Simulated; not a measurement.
The starting structures come from a database of crystals and need not be the phases stable at ambient conditions.

 Where the default PAW files enter, the runs use the earlier of the program's two default sets.

Consider the following.

```yaml
crystal:
  lattice:
    - [4.01132, 0.00000, 0.00000]
    - [-2.00566, 3.47391, 0.00000]
    - [2.00566, 1.15797, 6.54588]
  atoms:
    - { symbol: Al, position: [0.00048, 0.00024, 0.99928] }
    - { symbol: Ga, position: [0.99973, 0.49986, 0.50041] }
    - { symbol: As, position: [0.75031, 0.87516, 0.37453] }
    - { symbol: As, position: [0.74945, 0.37472, 0.87583] }
```

Space group of this cell: R3m. The cell is taken as given.

Method: r2SCAN (plane waves, PAW).

The current runs along the normal of the first two printed vectors; no spin-orbit coupling. Scaled by the factor s: all lengths (ions clamped). Meshes 10×10×10 and 12×12 across the current in all rows.

```tsv
s	mean pressure (GPa)	slowest mid-gap decay constant κ (1/Å)
0.98	5.2	0.107
1.00	0.0	0.087
1.02	-3.8	?
```

Problem. Take the slope of the slowest mid-gap decay constant κ against ln s from the two given rows, extrapolate to s = 1.02, and say what the run there gives.

Solution. Slope = (0.107 − 0.087) / ln 0.98 = -0.990 1/Å. The line gives 0.087 + (-0.990) × ln 1.02 = 0.067 1/Å. The run gives 0.065 1/Å, 0.002 1/Å under the line, 12 % of the predicted step.
